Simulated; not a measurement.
Consider the following.

```
CELL_PARAMETERS angstrom
      0.00000     2.96340     2.15166
      1.24716     0.00000     2.15166
      1.24716     2.96340     0.00000
ATOMIC_POSITIONS crystal
  B  0.00027 0.00027 0.99973
  N  0.66643 0.66643 0.33357
```

Level of theory: PBEsol+D3BJ, rigid bands (plane waves, PAW, scalar-relativistic). Condition of this run: hydrostatic pressure 5 GPa (the target of the relaxation). Geometry: cell and atoms relaxed with PBEsol+d3bj, then loaded as said.

What conductivity effective mass do dilute electrons have at 300 K?

2.1 (x), 0.65 (y), 0.20 (z) mₑ.

Predict the hole conductivity mass (n e² τ/σ) at 300 K, by direction if it differs.

1.07 (x), 1.07 (y), 0.67 (z) mₑ.

And the band gap?

2.64 eV at this level; semilocal functionals usually fall short of the measured gap.

Rigid bands, one relaxation time for all states, no polarons. Spin-orbit coupling is left out. Geometry: cell and atoms relaxed with PBEsol+D3(BJ).

PBEsol with a dispersion correction tends to overbind, so the cell can be several per cent short, in bad cases over ten, which usually narrows a gap: BN under load (space group Fmm2, flat layers stacked otherwise than in ordinary hexagonal BN, so its gap and masses aren't those of the common phase).
